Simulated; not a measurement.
## Thickness series in GeS

Start from GeS in the GeS type structure (space group Pnma, No. 62; layered, stacked along the Cartesian x axis).

```xyz
8
Lattice="10.6609 0.0000 0.0000 0.0000 3.6812 0.0000 0.0000 0.0000 4.3557" Properties=species:S:1:pos:R:3 pbc="T T T"
Ge     6.6583     2.7609     2.7656
Ge     9.3330     0.9203     0.5878
Ge     4.0026     0.9203     1.5901
Ge     1.3279     2.7609     3.7680
S      3.7241     2.7609     4.3340
S      1.6064     0.9203     2.1562
S      6.9368     0.9203     0.0217
S      9.0546     2.7609     2.1996
```

Free-standing slabs (4 atom(s) a layer) normal to the stacking axis with 15 Å of vacuum; in-plane cell relaxed.

Method: DFT with PBE-D3(BJ), PAW potentials and a 420 eV plane-wave cutoff, no SOC.

| change | gap character | band gap | shortest interatomic distance |
|---|---|---|---|
| base | – | 1.24 eV | 4.653 bohr |
| 1 layer | indirect, k = (0, 3/8, 0) in the run's primitive reciprocal basis → Γ–X (82 % along) | 1.59 eV | 4.551 bohr |
| 2 layers | direct at Γ | 1.52 eV | 4.572 bohr |
| 3 layers | direct at Γ | 1.43 eV | 4.574 bohr |
| 4 layers | direct at Γ | ___ | ___ |

Problem. Some entries are withheld; estimate them.

Solution. 
- 4 layers, band gap: 1.39 eV
- 4 layers, shortest interatomic distance: 4.573 bohr

Stability against distortions was not tested. The program warned that a D3 coordination switch lies within reach, so dispersion energies are less smooth here. k-point labels follow each cell's own Brillouin zone.
